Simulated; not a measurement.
KCl with two functionals, biaxial strain +0.34 %, plane normal [111], relaxed out of plane

Start from KCl in the rock salt structure (space group Fm-3m, No. 225; a = 6.3812 Å). Axes: x, y, z lie along the cube axes.

(Cell as relaxed with PBE.)

Levels (PAW): PBE (420 eV, without spin-orbit coupling); PBEsol (420 eV, no spin-orbit coupling).

Each level relaxes its own structure.

```csv
base,PBE,PBEsol
volume per atom,32.48 Å³,30.43 Å³
lattice parameter a,6.381 Å,6.244 Å
band gap,5.05 eV,5.10 eV
```

The change: biaxial strain +0.34 %, plane normal [111], relaxed out of plane (Cartesian); in-plane vectors clamped, the third vector and the atoms free.

```csv
quantity,PBE,PBEsol
out-of-plane strain,-0.31 %,-0.36 %
band gap,5.03 eV,5.08 eV
electron mass,0.45 mₑ (at Γ),0.44 mₑ (at Γ)
```

PBE's out-of-plane strain lies 0.05 % above PBEsol's; PBE's band gap lies 0.05 eV below PBEsol's. Neither level is exact; PBEsol is the comparison here, not a measurement.

Masses are band curvatures over ±0.01 Å⁻¹ around the edge. Whether these cells are dynamically stable was not tested.
